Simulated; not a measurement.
A structure of Si0.5Ge0.5 (zinc blende type, (001) cell of 16 atoms) strained to Ge (held in plane at the lattice of Ge; the alloy is one fixed pattern in a 16-atom cell, repeated, and so ordered) off equilibrium:

```xyz
16
Lattice="8.1553 0.0000 0.0000 0.0000 8.1553 0.0000 0.0000 0.0000 5.5046" Properties=species:S:1:pos:R:3 pbc="T T T"
Si     0.0000     0.0000     0.0000
Ge     0.0000     4.0777     0.0000
Ge     4.0777     0.0000     0.0000
Ge     4.0777     4.0777     0.0000
Si     2.0388     0.0000     1.3761
Si     2.0388     4.0777     1.3761
Ge     6.1165     0.0000     1.3761
Ge     6.1165     4.0777     1.3761
Ge     2.0388     2.0388     2.7523
Si     2.0388     6.1165     2.7523
Si     6.1165     2.0388     2.7523
Ge     6.1165     6.1165     2.7523
Ge     0.0000     2.0388     4.1284
Si     0.0000     6.1165     4.1284
Si     4.0777     2.0388     4.1284
Si     4.0777     6.1165     4.1284
```

These are PBE (plane waves to 420 eV, PAW) values and carry that method's errors. Scalar-relativistic, without spin–orbit coupling. Its k-point mesh 4×4×6, Fermi–Dirac width 0.01 eV.

Task: What forces act on the atoms (eV/Å, in the order given), and what is the pressure?

Result: 
| atom | Fx | Fy | Fz |
|---|---|---|---|
| Si1 | 0.344 | -0.341 | 0.003 |
| Ge2 | 0.369 | 0.365 | 0.014 |
| Ge3 | -0.367 | -0.003 | -0.263 |
| Ge4 | -0.369 | 0.003 | -0.251 |
| Si5 | -0.339 | -0.335 | -0.016 |
| Si6 | -0.001 | 0.334 | 0.220 |
| Ge7 | 0.363 | 0.362 | 0.010 |
| Ge8 | 0.001 | -0.362 | 0.261 |
| Ge9 | 0.365 | 0.000 | -0.256 |
| Si10 | 0.003 | 0.000 | -0.003 |
| Si11 | -0.340 | -0.002 | 0.233 |
| Ge12 | -0.004 | 0.002 | 0.504 |
| Ge13 | -0.360 | -0.364 | 0.002 |
| Si14 | 0.336 | 0.341 | 0.016 |
| Si15 | 0.335 | -0.003 | -0.244 |
| Si16 | -0.336 | 0.003 | -0.231 |

Pressure: -2.70 GPa.
